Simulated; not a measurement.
# Response to strain in BAsO4

Consider BAsO₄ (space group I-4, No. 82; a = 4.511 Å, c = 6.799 Å). Axes: x, y, z lie along a, b, c of the conventional cell.

Strains are applied to the cell and any free atomic positions relax; under stress the whole cell relaxes.

Levels (PAW): PBEsol (420 eV, spin-orbit coupling left out); r2SCAN (500 eV, scalar-relativistic without spin-orbit coupling); HSE06 (420 eV, scalar-relativistic without spin-orbit coupling).

Band gaps by level, all at the geometries relaxed with PBEsol:

```json
[
 {"case": "base", "PBEsol": "4.59 eV", "r2SCAN": "5.32 eV", "HSE06": "6.65 eV"},
 {"case": "uniaxial strain ε_xx = +0.13 %", "PBEsol": "4.59 eV", "r2SCAN": "___", "HSE06": "6.65 eV"},
 {"case": "tensor shear ε_xz = +0.73 %", "PBEsol": "4.58 eV", "r2SCAN": "5.30 eV", "HSE06": "6.64 eV"},
 {"case": "uniaxial stress, 1 GPa compression along x", "PBEsol": "4.60 eV", "r2SCAN": "5.32 eV", "HSE06": "6.66 eV"},
 {"case": "strain tensor (xx, yy, zz, yz, xz, xy) = (+1.27, +0.55, −0.69, −0.84, +1.09, −0.71) %", "PBEsol": "4.54 eV", "r2SCAN": "5.26 eV", "HSE06": "___"}
]
```

**Question.** Complete the table.

**Answer.** 
- uniaxial strain ε_xx = +0.13 %, r2SCAN: 5.31 eV
- strain tensor (xx, yy, zz, yz, xz, xy) = (+1.27, +0.55, −0.69, −0.84, +1.09, −0.71) %, HSE06: 6.59 eV

Single points use the geometry relaxed with PBEsol. The hybrid gap comes from the SCF mesh plus the semilocal run's edge points and a few special points and is an upper bound. Stability under load was not tested beyond the relaxation.
